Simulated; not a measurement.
System: cubic perovskite RbCaF3 (cubic form, which distorts at low temperature). Method: HSE06 (plane waves, PAW).

Run with plane-wave cutoff 460 eV, 6×6×6 k mesh, Fermi–Dirac smearing 0.01 eV, scalar-relativistic PAW data made under PBE.

Energies at three volumes about the minimum:

```tsv
V (Å³/atom)	E − E_lowest (meV/atom)
17.518	1.87
18.030	0.00
18.416	1.64
```

Question: Fit a parabola by hand: where is the minimum, what lattice constant follows, and what is the bulk modulus?

Answer: Slopes: (0.00 − 1.87)/(18.030 − 17.518) = -3.652 and (1.64 − 0.00)/(18.416 − 18.030) = 4.249 meV/Å³. Curvature E″ = 2 × (4.249 − (-3.652))/(18.416 − 17.518) = 17.597 meV/Å⁶. From the middle of the first interval, the slope vanishes at V0 = 17.7740 − (-3.652)/17.597 = 17.982 Å³/atom. B = V0 E″ = 17.982 × 17.597 meV/Å³ × 0.1602 GPa per meV/Å³ = 50.7 GPa. With 5 atoms in the cube, a = (5 × 17.982)^(1/3) = 4.480 Å. The full Birch–Murnaghan fit to all volumes gives V0 = 17.971 Å³/atom and B0 = 50.7 GPa.

Note: the relaxation could not lower the start's symmetry, so the cell can be a saddle point above a distorted one.
